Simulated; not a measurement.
Effect of uniaxial strain ε_yy = +0.32 % on MgSe

Take MgSe in the wurtzite structure (space group P6_3mc, No. 186; a = 4.2573 Å, c = 6.8638 Å; a cell from a computed database, its experimental status unchecked) as the base. Axes: x lies along a and z along c of the hexagonal cell.

Modification: the cell is stretched by 0.32 % along y with no lateral relaxation; the atoms relax in the strained cell.

The values are results of PBE, PAW, 420 eV (spin-orbit coupling left out), earlier PAW set, not measurements. k-mesh 9×9×5 (Γ-centred); smearing 0.05 eV (Fermi–Dirac).

The volume per atom increases by 0.09 Å³, from 26.93 Å³ to 27.02 Å³ and the space group goes from P6_3mc (No. 186) to Cmc2_1 (No. 36). The energy is nearly the same and the pressure (mean of the normal stresses, compression positive) goes from zero to -1.5 kbar. The band gap shrinks by 0.019 eV, from 2.55 eV to 2.54 eV and the gap character is still direct at Γ. The electron mass becomes 0.18 mₑ along z, 0.20 mₑ across (at Γ) (base: 0.18 mₑ along c, 0.20 mₑ across (at Γ)) and the valence-band top at Γ (three highest levels, from the VBM) goes from 0.00, -0.07, -0.07 eV to 0.00, -0.07, -0.08 eV. The stress (xx, yy, zz, yz, xz, xy; compression positive) comes out as (-0.12, -0.23, -0.09, 0.00, 0.00, 0.00) GPa.

Cost of the whole job for the changed cell (relaxation, final SCF and bands): roughly 110 core-seconds.

Masses are band curvatures over ±0.01 Å⁻¹ around the edge. No phonon test of stability was made. This is not the structure that MgSe has at room temperature and ambient pressure. k-point labels follow each cell's own Brillouin zone.
